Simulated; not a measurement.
L1₂ (Cu3Au-type) Al3Sc was calculated with PBEsol (PAW).

Settings: plane-wave cutoff 520 eV, 16×16×16 k mesh, Fermi–Dirac smearing 0.075 eV (set by the program), scalar-relativistic PAW data made under PBE.

Computed at the level's own relaxed cell.

Hill averages of the elastic tensor: K = 91.7 GPa, G = 75.7 GPa. Volume 16.877 Å³/atom, mean atomic mass 31.475 u.

### Question
Work out the density, the sound velocities of a polycrystal and the elastic Debye temperature, and Pugh's ratio at this level.

### Answer
ρ = 1.66054 × 31.475/16.877 = 3.097 g/cm³. v_l = √[(K + 4G/3)/ρ] = 7.887 km/s and v_t = √(G/ρ) = 4.944 km/s. The mean follows from 3/v_m³ = 1/v_l³ + 2/v_t³: v_m = 5.445 km/s. Θ_D = (ħ/k_B) v_m (6π²/V)^(1/3) = 76.38 K Å s/km × 5.445 × 1.5196 Å⁻¹ = 632 K, counting all atoms of the cell. K/G = 1.21, to be set beside Pugh's rough bound of 1.75 between brittle and ductile metals.

The program is a quantum-chemistry and plane-wave code.
